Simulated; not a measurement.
Functionals compared on F on the 1x1 (101) (indexed on the two-atom tetragonal cell) surface of TiAl (cut with top plane Al + Ti), one in a 2x1 cell, started at the site 'hollow Al-Ti-Ti over Al at depth 4.7 Å', in the program (plane waves, PAW). The structure was relaxed with PBE; the other rows are single points on it, each with its references at the same level. Cutoff 420 eV (500 eV for r2SCAN).

Slab: 17 atoms, 7.1 Å thick at the start under the adsorbate (thin: gaps and levels are the slab's own); k 5x6x1, smearing 0.1 eV, dipole-corrected; 8 atoms held, the rest relaxed; symmetry of the start imposed; no spin, no spin-orbit, no U, no dispersion correction. At the end it is bonded to Al + 2 Ti. In PBE it is, or lies within 0.03 eV of, the lowest of the starts that converged. These notes are the PBE run's. Adsorption energies are against ½ F2(g). A negative adsorption energy means that the adsorbate is more stable on the surface than in its reference.

```
functional  adsorption energy (eV)  work function of the top face (eV)  change of the work function (eV)  rough cost of the single point
----------  ----------------------  ----------------------------------  --------------------------------  ------------------------------
PBE                          -4.82                                4.32                              0.02                               –
RPBE                         -4.59                                4.20                              0.00    very roughly 60 core-seconds
r2SCAN                       -5.21                                4.35                             -0.02        roughly 120 core-seconds
```

The program is a code for electronic structure.
